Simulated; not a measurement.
The parent structure is ZnSnP₂ in the chalcopyrite structure (space group I-42d, No. 122; a = 5.650 Å, c = 11.325 Å).

Perturbation: a hydrostatic pressure of 45 GPa.

Levels (PAW): r2SCAN (500 eV, spin-orbit coupling left out); HSE06 (420 eV, no spin-orbit coupling).

The geometry is relaxed with r2SCAN.

```
Quantity          Result
---------------  -------
r2SCAN band gap  0.72 eV
```

With HSE06 at the same geometry, the band gap rises by 0.35 eV, from 0.72 eV to 1.07 eV.

Single points use the geometry relaxed with r2SCAN. Their cutoffs differ, which shifts pressures a little. The hybrid gap comes from the SCF mesh plus the semilocal run's edge points and a few special points and is an upper bound. Load acts through the strain it causes; cell and atoms are relaxed under it. Stability against distortions was not tested. No other phases were tried under pressure.
